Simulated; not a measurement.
## PbI$_{2}$ (P-3m1): band-edge transport data

Consider the following.

```
PbI2
1.0
    4.59400     0.00000     0.00000
   -2.29700     3.97852     0.00000
    0.00000     0.00000     7.12840
Pb I
1 2
Direct
  0.00000   0.00000   0.00000
  0.66667   0.33333   0.73759
  0.33333   0.66667   0.26241
```

Method: r2SCAN+D4 with spin-orbit coupling, rigid bands (plane waves, PAW). Geometry: cell and atoms relaxed with r2SCAN+d4.

```
Item                                                                                                                                                               Value
---------------------------------------------------------------------------------------------------------------------------------------  -------------------------------
band gap                                                                                                                                                         1.80 eV
electron conductivity mass (300 K, dilute)                                                                                                0.29 (x), 0.29 (y), 2.8 (z) mₑ
hole conductivity mass (300 K, dilute)                                                                                                   1.03 (x), 1.03 (y), 1.05 (z) mₑ
effective density of states N_c (300 K)                                                                                                                      1.1e19 cm⁻³
effective density of states N_v (300 K)                                                                                                                      2.7e19 cm⁻³
density-of-states mass, electrons                                                                                                                                0.56 mₑ
density-of-states mass, holes                                                                                                                                    1.04 mₑ
Seebeck coefficient, n-type 1e19 cm⁻³, 300 K                                                                                                                   -220 μV/K
best n-type power factor at 300 K for τ = 10 fs (best axis; densities from 1e16 to 1e21 cm⁻³ tried, whether or not they can be reached)      6.8 μW/(cm·K²) at 1e20 cm⁻³
Seebeck coefficient, p-type 1e19 cm⁻³, 300 K                                                                                                                    363 μV/K
```

Rigid bands; masses and Seebeck coefficients take one relaxation time τ for all states and one kind of carrier; polarons and phonon drag are left out. Geometry: cell and atoms relaxed with r2SCAN+D4.
